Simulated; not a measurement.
Take BaCd₂P₂ (space group P-3m1, No. 164; a = 4.368 Å, c = 7.468 Å; a cell from a computed database, its experimental status unchecked) as the base.

The change: every lattice vector is stretched by 2.41 %, atoms relaxed at fixed cell.

The values are results of PBEsol, scalar-relativistic without spin-orbit coupling, not measurements.

Base, band edges from the VBM (valence, conduction): K -1.35, 2.92; H -1.72, 2.37; M -1.33, 1.03; L -0.70, 1.02; A -0.65, 0.77; Γ 0.00, 0.83 eV.

Give the band edges at the high-symmetry points of the new zone, measured from its valence-band maximum.


| point | valence edge (eV) | conduction edge (eV) |
|---|---|---|
| Γ | 0.00 | 0.59 |
| M | -1.19 | 1.03 |
| K | -1.30 | 2.83 |
| A | -0.61 | 0.60 |
| L | -0.65 | 1.13 |
| H | -1.56 | 2.33 |

The gap is 0.59 eV, direct at Γ.

The cells carry an imposed strain or load. Whether these cells are dynamically stable was not tested.
